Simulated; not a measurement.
A structure of WTe2 on HfS2 (HfS2 octahedral (1T); WTe2 trigonal-prismatic (1H), a metastable form; the planes next to the gap being S below and Te above; layers strained to one cell) off equilibrium:

```yaml
crystal:
  lattice:
    - [3.61773, 0.00000, 0.00000]
    - [-1.80887, 3.13305, 0.00000]
    - [0.00000, 0.00000, 27.62000]
  atoms:
    - { symbol: S, position: [0.66667, 0.33333, 0.32585] }
    - { symbol: Hf, position: [0.00000, 0.00000, 0.37835] }
    - { symbol: S, position: [0.33333, 0.66667, 0.43085] }
    - { symbol: Te, position: [0.66667, 0.33333, 0.54308] }
    - { symbol: W, position: [0.00000, 0.00000, 0.60862] }
    - { symbol: Te, position: [0.66667, 0.33333, 0.67415] }
```

The numbers are results of PBE (plane waves to 420 eV, PAW), not measurements. Scalar-relativistic, without spin–orbit coupling. Its k-point mesh 9×9×1, Fermi–Dirac width 0.01 eV. A dipole correction is on.

Task: What forces act on the atoms (eV/Å, in the order given)?

Result: 
```tsv
atom	Fx	Fy	Fz
S1	0.000	0.000	-0.138
Hf2	0.000	0.000	-0.142
S3	0.000	0.000	0.107
Te4	0.000	0.000	0.408
W5	0.000	0.000	0.011
Te6	0.000	0.000	-0.245
```
